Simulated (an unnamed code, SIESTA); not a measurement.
BaS3 (P-42_1m, 8 atoms in the cell) computed with different codes at matched settings

Self-consistent single point.

```
CELL_PARAMETERS angstrom
      6.95196     0.00000     0.00000
      0.00000     6.95196     0.00000
      0.00000     0.00000     4.21601
ATOMIC_POSITIONS crystal
  Ba 0.50000 0.50000 0.00000
  Ba 0.00000 0.00000 0.00000
  S  0.67788 0.82212 0.47519
  S  0.82212 0.32212 0.52481
  S  0.32212 0.17788 0.47519
  S  0.17788 0.67788 0.52481
  S  0.50000 0.00000 0.21151
  S  0.00000 0.50000 0.78849
```

Shared settings, as the unnamed code writes them: kpoints.mp_grid.grid = 3 3 5; magnetization.spin_orbit = true; scf.occupations.method = fermi_dirac; scf.occupations.width = 0.05 eV. Potentials and cutoffs stand in the table.

```csv
code,model,pressure (GPa),largest force (eV/Å),cutoff
SIESTA,"GGA PBEsol with spin-orbit coupling, numerical atomic orbitals DZP, PseudoDojo PBEsol fully relativistic norm-conserving potentials (rewritten from UPF to PSML)",–,0.838,grid 300 Ry
unnamed code,"PBEsol with spin-orbit coupling, PAW files made with PBE",-2.11,0.244,default
```

Size of the force on each atom (eV/Å): Sizes of forces hide their directions.

```csv
code,Ba1,Ba2,S3,S4,S5,S6,S7,S8
SIESTA,0.000,0.000,0.838,0.838,0.838,0.838,0.664,0.664
unnamed code,0.000,0.000,0.244,0.244,0.244,0.244,0.218,0.218
```

A dash marks a value that a program does not give, or that is left out as unsure.

The spread over the programs that give each value: largest force within 0.594 eV/Å.

SIESTA uses small atom-centred bases, whose incompleteness enters pressures, forces and empty levels differently from a plane-wave cutoff.

The starting cell comes from a database of computed structures (which also holds hypothetical and non-ambient phases and stackings), without a prior relaxation at this level.

Keys are those of the unnamed code.
